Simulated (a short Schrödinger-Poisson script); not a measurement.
Structure: MOS inversion layer, ZrO2 on p-type Ge(100), at 300 K.

```csv
layer,material,thickness (nm),Na (cm⁻³)
1,ZrO2,13.1,-
2,Ge,500,6.8e17
```

The device is made up for the run: typed textbook-type constants, with dimensions and the other settings drawn at random. ZrO2: permittivity 25, conduction-band edge (eV) 1.4, gap (eV) 5.7, electron mass (mₑ) 0.3. Ge: permittivity 16, conduction-band edge (eV) 0, gap (eV) 0.664, Nv at 300 K (cm⁻³) 6e18.

Channel valleys (confinement mass, in-plane density-of-states mass, number): L4 0.12, 0.295, 4. At the gate the conduction-band edge of layer 1 lies 1.66 eV − eVg above the Fermi level of the channel; the field vanishes at the back. Gaps are held at their typed values at every temperature. Mesh 0.03 nm at interfaces.

Solved with a short Schrödinger-Poisson script written for these runs: 1D Poisson equation in equilibrium, electrons quantum, Hartree (BenDaniel-Duke, 12 states a valley, the channel's in-plane mass for all, wave functions ending at the dielectric), parabolic valleys, classical holes, full ionisation, no traps, pinning or gate leakage.

The same stack at other levels of the model or other numerical settings:

```csv
run,sheet density of all electrons at Vg = 2 V (cm⁻²),sheet density of all electrons at Vg = 0.8 V (cm⁻²),capacitance at Vg = 2 V (μF/cm²),centroid of the channel electrons at Vg = 2 V (nm),rough cost against the base
base,1.11e13,1.40e12,1.37,2.54,about 1
"electrons treated as classical, Boltzmann",1.45e13,2.60e12,1.63,0.43,0.04
"electrons treated as classical, Fermi-Dirac",1.34e13,2.45e12,1.51,0.86,0.2
mesh six times as coarse,1.11e13,1.40e12,1.37,2.54,0.2
one subband a valley,1.11e13,1.39e12,1.37,2.53,0.6
```

The classical rows ignore confinement, and Boltzmann statistics overrate the density once the band edge passes the Fermi level.

Only the L valleys are kept; under strong confinement the Δ valleys of Ge fill too.
